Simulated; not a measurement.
# Si (Cmcm, No. 63, 12 atoms in the cell; start mp-1095269; another form than the element's usual one)

These are PBEsol (plane waves, PAW) values and carry that method's errors.

Run with plane-wave cutoff 520 eV, 10×10×4 k mesh (along the axes of the cell as run), Fermi–Dirac smearing 0.01 eV, scalar-relativistic PAW data made under PBE.

Cell (relaxed at this level):

Space group Cmcm (No. 63); a = 3.8229 Å, b = 10.6973 Å, c = 12.6537 Å, α = β = γ = 90.00°

| atom | site | symmetry | x | y | z |
|---|---|---|---|---|---|
| Si | 8f | m.. | 0.0000 | 0.2430 | 0.5549 |
| Si | 8f | m.. | 0.0000 | 0.5713 | 0.1572 |
| Si | 8f | m.. | 0.0000 | 0.0288 | 0.5906 |
(The calculation used a cell of 12 atoms; values per cell refer to that cell.)

```yaml
band_gap: 0.40 eV (on the SCF k mesh)
"Γ–Γ gap": 1.05 eV
```

Note: the relaxation could not lower the start's symmetry, so the cell can be a saddle point above a distorted one.

Static lattice: no zero-point or thermal effects.

The result took very roughly 11 core-minutes.

A start named mp-… is a Materials Project structure, which need not be a measured phase.

The program is a first-principles code.
